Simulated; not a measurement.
A structure of cubic HfO2 (1 1 1) on germanium (1 1 1) (film strained to the substrate, faces as cut) off equilibrium:

```
CELL_PARAMETERS angstrom
      7.05453     0.00000     0.11166
      3.52726     6.10940     0.04559
      1.00238    -0.38882    28.43575
ATOMIC_POSITIONS crystal
  Ge 0.78379 0.49408 0.07240
  Ge 0.85985 0.80885 0.04759
  Ge 0.43577 0.86880 0.07709
  Ge 0.90973 0.42325 0.15268
  Ge 0.58346 0.07334 0.13111
  Ge 0.25005 0.74268 0.14194
  Ge 0.24792 0.07831 0.17225
  Ge 0.89578 0.76886 0.17400
  Ge 0.56935 0.40786 0.17191
  Ge 0.21370 0.07501 0.25955
  Ge 0.87272 0.76334 0.26118
  Ge 0.53839 0.41955 0.25922
  Ge 0.54098 0.74760 0.28933
  Ge 0.19719 0.41653 0.28567
  Ge 0.86465 0.09687 0.29015
  Ge 0.52578 0.73249 0.37652
  Ge 0.17629 0.40080 0.37249
  Ge 0.83462 0.08894 0.37755
  Ge 0.84885 0.39960 0.41524
  Ge 0.49781 0.07643 0.40686
  Ge 0.17111 0.74310 0.39565
  Ge 0.92157 0.63417 0.49191
  Ge 0.18698 0.18938 0.47178
  Ge 0.22474 0.80791 0.47732
  Hf 0.58474 0.25453 0.60053
  Hf 0.09902 0.25162 0.58587
  Hf 0.60467 0.75432 0.60504
  Hf 0.12411 0.77056 0.60540
  Hf 0.25627 0.93496 0.71231
  Hf 0.77503 0.91060 0.70477
  Hf 0.27937 0.42015 0.71957
  Hf 0.79019 0.42202 0.70431
  Hf 0.92425 0.60111 0.82748
  Hf 0.46395 0.56016 0.81995
  Hf 0.96428 0.06269 0.83141
  Hf 0.44932 0.07982 0.81614
  Hf 0.59692 0.26515 0.92830
  Hf 0.13721 0.20464 0.93476
  Hf 0.62841 0.71691 0.94822
  Hf 0.12226 0.72689 0.92930
  O  0.86093 0.56579 0.55405
  O  0.46464 0.57948 0.58375
  O  0.91119 0.08715 0.57451
  O  0.48152 0.05720 0.57425
  O  0.81362 0.86129 0.63310
  O  0.24274 0.96320 0.62818
  O  0.82841 0.41170 0.63323
  O  0.21268 0.44240 0.60858
  O  0.55361 0.26518 0.67117
  O  0.14079 0.25112 0.69653
  O  0.56858 0.75797 0.68064
  O  0.16104 0.71715 0.68408
  O  0.49754 0.52460 0.74728
  O  0.90209 0.61299 0.73642
  O  0.48435 0.06830 0.74324
  O  0.90181 0.09831 0.72242
  O  0.23259 0.93585 0.78518
  O  0.80915 0.91628 0.80346
  O  0.23604 0.41436 0.79262
  O  0.82533 0.37583 0.80961
  O  0.17587 0.17484 0.86379
  O  0.55817 0.26095 0.85332
  O  0.15587 0.71270 0.85409
  O  0.57514 0.76470 0.83440
  O  0.89430 0.61036 0.89895
  O  0.47770 0.58121 0.90753
  O  0.91142 0.04776 0.90349
  O  0.51108 0.02312 0.92512
  O  0.86194 0.78786 0.97995
  O  0.24282 0.90402 0.96190
  O  0.80918 0.36724 0.96049
  O  0.25770 0.40975 0.95149
```

All values below come from PBE (plane waves to 420 eV, PAW). No spin–orbit coupling; the runs are not spin-polarised. Its k-point mesh 4×4×1, Fermi–Dirac width 0.05 eV.

Task: What forces act on the atoms (eV/Å, in the order given), and what is the pressure?

Result: 
```json
[
 {"atom": "Ge1", "Fx": "-0.278", "Fy": "0.201", "Fz": "-0.676"},
 {"atom": "Ge2", "Fx": "-0.001", "Fy": "-0.086", "Fz": "1.002"},
 {"atom": "Ge3", "Fx": "-0.060", "Fy": "-0.110", "Fz": "-1.025"},
 {"atom": "Ge4", "Fx": "0.113", "Fy": "-0.145", "Fz": "0.066"},
 {"atom": "Ge5", "Fx": "0.282", "Fy": "0.043", "Fz": "0.270"},
 {"atom": "Ge6", "Fx": "0.177", "Fy": "0.021", "Fz": "0.116"},
 {"atom": "Ge7", "Fx": "-0.042", "Fy": "-0.079", "Fz": "-0.076"},
 {"atom": "Ge8", "Fx": "-0.135", "Fy": "0.114", "Fz": "-0.263"},
 {"atom": "Ge9", "Fx": "-0.132", "Fy": "-0.113", "Fz": "-0.021"},
 {"atom": "Ge10", "Fx": "0.016", "Fy": "0.103", "Fz": "0.288"},
 {"atom": "Ge11", "Fx": "0.073", "Fy": "-0.179", "Fz": "-0.092"},
 {"atom": "Ge12", "Fx": "-0.148", "Fy": "-0.102", "Fz": "-0.023"},
 {"atom": "Ge13", "Fx": "0.112", "Fy": "-0.043", "Fz": "-0.146"},
 {"atom": "Ge14", "Fx": "0.137", "Fy": "0.194", "Fz": "0.081"},
 {"atom": "Ge15", "Fx": "-0.154", "Fy": "0.025", "Fz": "-0.049"},
 {"atom": "Ge16", "Fx": "0.064", "Fy": "0.068", "Fz": "0.008"},
 {"atom": "Ge17", "Fx": "-0.127", "Fy": "-0.060", "Fz": "-0.076"},
 {"atom": "Ge18", "Fx": "0.164", "Fy": "0.023", "Fz": "0.113"},
 {"atom": "Ge19", "Fx": "0.326", "Fy": "0.177", "Fz": "-0.165"},
 {"atom": "Ge20", "Fx": "-0.426", "Fy": "0.139", "Fz": "0.086"},
 {"atom": "Ge21", "Fx": "0.160", "Fy": "-0.079", "Fz": "0.033"},
 {"atom": "Ge22", "Fx": "0.271", "Fy": "-0.205", "Fz": "-0.365"},
 {"atom": "Ge23", "Fx": "0.040", "Fy": "0.108", "Fz": "0.609"},
 {"atom": "Ge24", "Fx": "-0.288", "Fy": "-0.290", "Fz": "0.977"},
 {"atom": "Hf25", "Fx": "0.247", "Fy": "0.073", "Fz": "-0.065"},
 {"atom": "Hf26", "Fx": "0.145", "Fy": "0.189", "Fz": "-1.150"},
 {"atom": "Hf27", "Fx": "0.168", "Fy": "-0.378", "Fz": "-0.239"},
 {"atom": "Hf28", "Fx": "-0.065", "Fy": "0.057", "Fz": "-0.772"},
 {"atom": "Hf29", "Fx": "0.103", "Fy": "0.111", "Fz": "-0.141"},
 {"atom": "Hf30", "Fx": "0.110", "Fy": "-0.031", "Fz": "-0.415"},
 {"atom": "Hf31", "Fx": "-0.140", "Fy": "-0.006", "Fz": "-0.204"},
 {"atom": "Hf32", "Fx": "0.044", "Fy": "-0.130", "Fz": "-0.316"},
 {"atom": "Hf33", "Fx": "-0.044", "Fy": "0.037", "Fz": "0.238"},
 {"atom": "Hf34", "Fx": "0.074", "Fy": "0.135", "Fz": "-0.009"},
 {"atom": "Hf35", "Fx": "-0.126", "Fy": "0.147", "Fz": "0.303"},
 {"atom": "Hf36", "Fx": "-0.015", "Fy": "-0.244", "Fz": "0.100"},
 {"atom": "Hf37", "Fx": "0.197", "Fy": "-0.123", "Fz": "0.027"},
 {"atom": "Hf38", "Fx": "-0.196", "Fy": "0.004", "Fz": "0.242"},
 {"atom": "Hf39", "Fx": "0.191", "Fy": "0.142", "Fz": "0.906"},
 {"atom": "Hf40", "Fx": "-0.490", "Fy": "0.278", "Fz": "0.206"},
 {"atom": "O41", "Fx": "-0.192", "Fy": "0.340", "Fz": "0.617"},
 {"atom": "O42", "Fx": "-0.164", "Fy": "-0.109", "Fz": "-0.038"},
 {"atom": "O43", "Fx": "-0.011", "Fy": "-0.053", "Fz": "-0.085"},
 {"atom": "O44", "Fx": "-0.081", "Fy": "0.083", "Fz": "-0.172"},
 {"atom": "O45", "Fx": "-0.047", "Fy": "0.122", "Fz": "0.215"},
 {"atom": "O46", "Fx": "-0.031", "Fy": "-0.116", "Fz": "-0.072"},
 {"atom": "O47", "Fx": "-0.169", "Fy": "0.035", "Fz": "0.444"},
 {"atom": "O48", "Fx": "0.267", "Fy": "0.082", "Fz": "0.118"},
 {"atom": "O49", "Fx": "-0.038", "Fy": "0.000", "Fz": "0.307"},
 {"atom": "O50", "Fx": "-0.143", "Fy": "-0.034", "Fz": "0.010"},
 {"atom": "O51", "Fx": "-0.015", "Fy": "-0.041", "Fz": "0.183"},
 {"atom": "O52", "Fx": "-0.005", "Fy": "-0.036", "Fz": "0.241"},
 {"atom": "O53", "Fx": "-0.089", "Fy": "0.070", "Fz": "0.120"},
 {"atom": "O54", "Fx": "0.078", "Fy": "-0.055", "Fz": "0.029"},
 {"atom": "O55", "Fx": "-0.041", "Fy": "-0.002", "Fz": "0.238"},
 {"atom": "O56", "Fx": "0.110", "Fy": "0.002", "Fz": "0.097"},
 {"atom": "O57", "Fx": "0.007", "Fy": "-0.063", "Fz": "0.002"},
 {"atom": "O58", "Fx": "-0.145", "Fy": "-0.021", "Fz": "-0.085"},
 {"atom": "O59", "Fx": "0.117", "Fy": "0.016", "Fz": "-0.093"},
 {"atom": "O60", "Fx": "-0.028", "Fy": "0.046", "Fz": "-0.039"},
 {"atom": "O61", "Fx": "0.056", "Fy": "-0.011", "Fz": "-0.244"},
 {"atom": "O62", "Fx": "0.035", "Fy": "-0.009", "Fz": "-0.064"},
 {"atom": "O63", "Fx": "-0.028", "Fy": "-0.033", "Fz": "-0.139"},
 {"atom": "O64", "Fx": "0.047", "Fy": "-0.030", "Fz": "-0.008"},
 {"atom": "O65", "Fx": "0.041", "Fy": "-0.080", "Fz": "-0.337"},
 {"atom": "O66", "Fx": "-0.092", "Fy": "-0.177", "Fz": "0.085"},
 {"atom": "O67", "Fx": "0.102", "Fy": "0.056", "Fz": "-0.185"},
 {"atom": "O68", "Fx": "-0.027", "Fy": "0.338", "Fz": "-0.123"},
 {"atom": "O69", "Fx": "0.134", "Fy": "0.215", "Fz": "-0.589"},
 {"atom": "O70", "Fx": "0.080", "Fy": "-0.145", "Fz": "-0.009"},
 {"atom": "O71", "Fx": "-0.350", "Fy": "-0.088", "Fz": "-0.028"},
 {"atom": "O72", "Fx": "0.270", "Fy": "-0.286", "Fz": "0.221"}
]
```

Pressure: 0.81 GPa.
